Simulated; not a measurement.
**TlCl, response to strain**

Start from TlCl in the CsCl type structure (space group Pm-3m, No. 221).

```
TlCl
1.0
    3.90007     0.00000     0.00000
    0.00000     3.90007     0.00000
    0.00000     0.00000     3.90007
Tl Cl
1 1
Direct
  0.00000   0.00000   0.00000
  0.50000   0.50000   0.50000
```

Strains are applied to the cell and any free atomic positions relax.

Computed with Kohn–Sham DFT with the PBE functional, run with PAW and 420 eV plane waves, without spin-orbit coupling.

| isotropic strain (%) | band gap (eV) |
|---|---|
| -2.5 | 2.01 |
| -2 | 2.05 |
| -1 | 2.13 |
| 0 | 2.20 |
| 0.5 | ? |
| 1.5 | 2.29 |
| 2 | 2.32 |
| 2.5 | 2.35 |
| 3 | 2.38 |

Task: Fit E_g = E₀ + Dε (ε in %) to the rows shown and predict the withheld row.

Result: Least squares on the printed values gives E₀ = 2.19 eV, D = 66.6 meV per % of strain (largest residual 0.01 eV); this predicts 2.22 eV, and the run gives 2.23 eV, in agreement.

With Tl present, leaving out spin-orbit coupling can change the band edges. Stability against distortions was not tested.
